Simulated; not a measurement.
Tetragonal perovskite PbTiO₃ was calculated with BLYP (PAW).

Run with plane-wave cutoff 520 eV, 10×10×8 k mesh (along the axes of the cell as run), Fermi–Dirac smearing 0.01 eV, no spin polarisation, scalar-relativistic PAW data made under PBE.

Results at a series of volumes:

```csv
V (Å³/atom),E − E_lowest (meV/atom),P (GPa)
14.431,3.78,2.086
14.731,0.91,0.991
15.032,0.00,-0.008
15.332,0.85,-0.882
15.633,3.23,-1.641
```

Problem. Estimate the bulk modulus from the pressures at 14.731 and 15.332 Å³/atom, and compare it with a fit to all energies.

Solution. B = −V dP/dV. Between V = 14.731 and 15.332 Å³/atom, dP/dV = (-0.882 − (0.991))/(15.332 − 14.731) = -3.12 GPa per Å³/atom; at the midpoint 15.032 Å³/atom this gives B ≈ 46.8 GPa. The third-order Birch–Murnaghan fit gives V0 = 15.031 Å³/atom, B0 = 46.5 GPa, B′ = 5.1, which lies within 1 % of that estimate.

Shape and atoms are relaxed at each volume.

Note: the cell is over a tenth larger than the published one: the level's own overestimate first of all, though another phase or state, or a fault of the published cell, is possible; the bulk modulus comes from volumes at which shape and atoms were relaxed.

Spin–orbit coupling is not included; it can shift volumes and moduli of such heavy elements.

Static lattice: no zero-point or thermal effects.

Cost on a shared machine: roughly 21 core-minutes.

The program is an electronic-structure code.
